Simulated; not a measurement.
A 96-atom cell of Ru on the Zr site in monoclinic ZrO2, charge −1, off equilibrium (a step of a relaxation). All values below come from PBE, PAW (plane waves to 420 eV). 2×2×2 shifted k-points, spin-polarised from a moment of 1 μB. The relaxation began from the geometry relaxed at the charge before, with small random moves.

```
96
Lattice="10.379 0.000 -0.006 0.000 10.484 0.000 -1.801 0.000 10.606" Properties=species:S:1:pos:R:3 pbc="T T T"
Ru     1.159     0.175     0.931
Zr     0.828     2.354     3.733
Zr     3.478     2.816     1.607
Zr     3.047     5.023     4.183
O     -0.450     0.882     4.507
O      0.130     1.591     1.790
O      1.485     3.886     5.170
O      1.924     4.002     2.530
O      2.550     1.413     2.925
O      2.788     1.325     0.185
O      4.315     3.577     3.438
O      4.711     4.319     0.789
Zr     0.335     0.219     6.434
Zr    -0.087     2.381     9.105
Zr     2.596     2.854     6.844
Zr     2.143     5.009     9.501
O     -1.367     0.915     9.787
O     -0.886     1.695     7.195
O      0.573     3.887    10.488
O      1.008     3.957     7.837
O      1.480     1.287     8.129
O      1.909     1.333     5.487
O      3.371     3.538     8.751
O      3.833     4.327     6.091
Zr     1.248     5.487     1.112
Zr     0.798     7.658     3.765
Zr     3.478     8.162     1.533
Zr     3.040    10.295     4.144
O     -0.410     6.149     4.497
O      0.018     6.940     1.855
O      1.460     9.134     5.175
O      1.894     9.276     2.526
O      2.378     6.557     2.784
O      2.822     6.610     0.130
O      4.251     8.798     3.437
O      4.708     9.569     0.743
Zr     0.356     5.470     6.403
Zr    -0.126     7.620     9.061
Zr     2.600     8.103     6.838
Zr     2.151    10.235     9.482
O     -1.334     6.149     9.805
O     -0.886     6.933     7.161
O      0.492     9.170    10.448
O      1.009     9.202     7.837
O      1.467     6.509     8.082
O      1.927     6.590     5.438
O      3.363     8.771     8.751
O      3.817     9.575     6.101
Zr     6.425     0.234     1.113
Zr     6.002     2.401     3.753
Zr     8.766     2.799     1.493
Zr     8.267     4.987     4.158
O      4.794     0.916     4.517
O      5.224     1.707     1.859
O      6.670     3.908     5.158
O      7.150     3.955     2.499
O      7.582     1.270     2.767
O      7.988     1.324     0.119
O      9.496     3.493     3.390
O      9.938     4.301     0.776
Zr     5.526     0.231     6.398
Zr     5.082     2.391     9.065
Zr     7.795     2.854     6.831
Zr     7.326     5.007     9.486
O      3.852     0.917     9.810
O      4.317     1.713     7.164
O      5.773     3.873    10.473
O      6.209     3.961     7.809
O      6.665     1.258     8.078
O      7.136     1.350     5.423
O      8.556     3.531     8.736
O      9.036     4.298     6.060
Zr     6.407     5.465     1.125
Zr     5.968     7.635     3.759
Zr     8.661     8.054     1.515
Zr     8.238    10.257     4.181
O      4.748     6.175     4.524
O      5.195     6.962     1.859
O      6.654     9.134     5.165
O      7.095     9.208     2.509
O      7.567     6.519     2.779
O      8.008     6.571     0.128
O      9.428     8.761     3.471
O      9.939     9.509     0.803
Zr     5.541     5.466     6.408
Zr     5.066     7.621     9.063
Zr     7.780     8.086     6.827
Zr     7.290    10.201     9.479
O      3.861     6.143     9.818
O      4.309     6.951     7.162
O      5.766     9.120    10.479
O      6.187     9.193     7.818
O      6.659     6.506     8.076
O      7.124     6.586     5.417
O      8.569     8.765     8.762
O      9.009     9.563     6.089
```

**Question.** Which atoms (counted from 1) feel the largest forces, and how much energy is released by the end of this relaxation?

**Answer.** 
| atom | Fx | Fy | Fz | size (eV/Å) |
|---|---|---|---|---|
| O6 | -1.24 | 1.74 | 1.14 | 2.42 |
| Ru1 | 0.92 | -1.38 | -1.24 | 2.07 |
| Zr75 | 0.83 | 0.81 | 0.53 | 1.28 |
| Zr40 | -0.90 | 0.62 | 0.47 | 1.19 |
| Zr3 | -0.37 | -0.17 | -1.10 | 1.17 |
| Zr88 | 0.83 | 0.66 | 0.39 | 1.13 |
Relaxation lowers the energy by 0.48 eV.
